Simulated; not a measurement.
We look at the formation energy of the neutral Cu_i in SnS2 (CdI2 type, P-3m1). Reaction: 32 SnS2 (CdI2 type) + Cu (fcc) → cell A.

Cell A: a supercell of 96 sites of SnS2 (CdI2 type, P-3m1) with Cu off the lattice sites (4 S at 2.13–2.31 Å); an odd number of electrons; spin state with PBE: no moments, k-point mesh 2×2×2.
```xyz
97
Lattice="14.6766 0.0000 0.0000 -7.3383 12.7103 0.0000 0.0000 0.0000 11.6176" Properties=species:S:1:pos:R:3 pbc="T T T"
S      1.8398     1.0562     1.4433
Sn     0.0019     0.0110     2.9105
S      0.0019     2.1173     4.3976
S      1.8170     1.0694     7.2176
Sn     0.0079     0.0011     8.7096
S     -0.0011     2.1190    10.1816
S     -0.0124     4.2202     1.4360
Sn    -1.8379     3.1795     2.9332
S     -1.8189     5.3050     4.3976
S      0.0079     4.2330     7.2403
Sn    -1.8282     3.1739     8.6983
S     -1.8744     5.2730    10.2052
S     -1.8552     7.4119     1.4360
Sn    -3.6692     6.3513     2.9332
S     -3.6692     8.4757     4.3976
S     -1.8339     7.4231     7.2403
Sn    -3.6692     6.3625     8.6983
S     -3.6692     8.4723    10.1816
S     -3.6692    10.5979     1.4433
Sn     9.1834     9.5289     2.9105
S     -5.5167    11.6437     4.3925
S     -3.6692    10.5716     7.2176
Sn     9.1778     9.5391     8.7096
S     -5.5028    11.6517    10.1775
S      5.4986     1.0562     1.4433
Sn     3.6692     0.0000     2.9324
S      3.6692     2.1334     4.3925
S      5.5214     1.0694     7.2176
Sn     3.6692     0.0000     8.6836
S      3.6692     2.1173    10.1775
S      3.6692     4.1568     1.3654
Sn     1.8260     3.1704     2.9105
S      1.8732     5.3293     4.3217
S      3.6692     4.2892     7.2895
Sn     1.8376     3.1702     8.7096
S      1.8156     5.2455    10.2585
S      1.7930     7.3904     1.3239
Sn    -0.0036     6.3531     2.8822
S      0.0481     8.4903     4.3217
S      1.9231     7.4655     7.3541
Sn    -0.0409     6.3315     8.7782
S     -0.0533     8.4824    10.2585
S     -0.0693    10.6320     1.3654
Sn    -1.8450     9.5289     2.9105
S     -1.8216    11.6437     4.3925
S      0.0454    10.5657     7.2895
Sn    -1.8395     9.5391     8.7096
S     -1.8356    11.6517    10.1775
S      9.1647     1.0783     1.4360
Sn     7.3364     0.0110     2.9105
S      7.3364     2.1173     4.3976
S      9.1657     1.0543     7.2403
Sn     7.3304     0.0011     8.7096
S      7.3394     2.1190    10.1816
S      7.3508     4.2202     1.4360
Sn     5.5123     3.1704     2.9105
S      5.4651     5.3293     4.3217
S      7.3304     4.2330     7.2403
Sn     5.5007     3.1702     8.7096
S      5.5227     5.2455    10.2585
S      5.5453     7.3904     1.3239
Sn     3.6692     6.2905     2.7187
S      3.6692     8.4736     4.0899
S      5.4152     7.4655     7.3541
Sn     3.6692     6.3297     8.8994
S      3.6692     8.4736    10.3504
S      3.6692    10.6400     1.3239
Sn     1.7786     9.5651     2.7187
S      1.8441    11.6011     4.3217
S      3.6692    10.4897     7.3541
Sn     1.8125     9.5455     8.8994
S      1.8003    11.6929    10.2585
S     12.8502     1.0783     1.4360
Sn    11.0075     0.0042     2.8822
S     11.0075     2.1003     4.3976
S     12.8493     1.0543     7.2403
Sn    11.0075     0.0473     8.7782
S     11.0075     2.1644    10.2052
S     11.0075     4.2368     1.4600
Sn     9.1762     3.1795     2.9332
S      9.1572     5.3050     4.3976
S     11.0075     4.2368     7.2308
Sn     9.1666     3.1739     8.6983
S      9.2128     5.2730    10.2052
S      9.1935     7.4119     1.4360
Sn     7.3419     6.3531     2.8822
S      7.2902     8.4903     4.3217
S      9.1722     7.4231     7.2403
Sn     7.3793     6.3315     8.7782
S      7.3916     8.4824    10.2585
S      7.4076    10.6320     1.3654
Sn     5.5597     9.5651     2.7187
S      5.4942    11.6011     4.3217
S      7.2929    10.5657     7.2895
Sn     5.5258     9.5455     8.8994
S      5.5380    11.6929    10.2585
Cu     3.6692     8.4736     6.2227
```

Reference: SnS2 (CdI2 type, P-3m1), 96 atoms in the cell, the relaxed perfect crystal repeated, atoms not moved again, k-point mesh 2×2×2 on the run's own vectors.

Reference: Cu (fcc, Fm-3m), 1 atom in the cell; spin state with PBE: run without spin, k-point mesh 28×28×28 on the run's own vectors. Conventional cell: a = 3.563 Å, b = 3.563 Å, c = 3.563 Å, α = 90.00°, β = 90.00°, γ = 90.00°.

Computed with an electronic-structure code (plane waves, PAW), the program's default PAW set, cutoff 420 eV. The structures are at rest with PBE+D3(BJ), within the held lattices; other levels are single points on them. Neutral cells; Fermi-Dirac smearing of at most 0.10 eV in the solids, energies taken to zero width. The lattices are those relaxed with PBE+D3(BJ), so at other levels the solids can be strained. Larger cells are relaxed from a start prepared with the learned potential CHGNet, on a coarser mesh till forces fall under 0.03 eV/Å, which some starts already meet. A dispersion term (D3(BJ), or D4 for r2SCAN) was computed beside these levels and is taken off wherever the name lacks it. Static lattices, no vibrational contributions. Cells are local rest points, mostly with their start's symmetry. The runs are scalar-relativistic, without spin-orbit coupling. The d electrons get no Hubbard U. No correction for cell size. Mesh and cell size may move defect energies by 0.1 eV or more. The value holds for the reservoirs listed; other chemical potentials shift it.

Task: What is the computed value (PBE)?

Result: 0.52 eV, for 32 SnS2 (CdI2 type) + Cu (fcc) → cell A.

The program is a code for electronic structure.
